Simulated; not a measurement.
The reference is a 24-atom supercell of TaC in the rock salt structure (space group Fm-3m, No. 225; a = 4.4400 Å) at its relaxed geometry.

The values are results of PBEsol, PAW, 420 eV (no SOC), earlier PAW set, not measurements.

One neutral defect a cell, atoms relaxed at fixed cell.

One change was made to it. Results:

```csv
quantity,base,after
largest displacement of a host atom from its site in the perfect cell,–,0.17 Å
pressure,-0.1 GPa,16.0 GPa
```

Question: What was done to the base?
A. Mo on a C site
B. Li interstitial (started 1.92 Å from the nearest host atom), symmetric start
C. Ge on a C site

Answer: C, Ge on a C site. For comparison, the pressure in the other runs: Li interstitial (started 1.92 Å from the nearest host atom), symmetric start gives 10.4 GPa; Mo on a C site gives 22.2 GPa.

The cell is small, so the values are those of an ordered compound at a high defect concentration; dilute-limit values will differ. Defects with a symmetric start kept the site's symmetry and may sit on a saddle; the others started slightly shaken. The final runs are not spin-polarised. The cell with the Li interstitial, LiTa12C12, has an odd electron count and was run without spin.
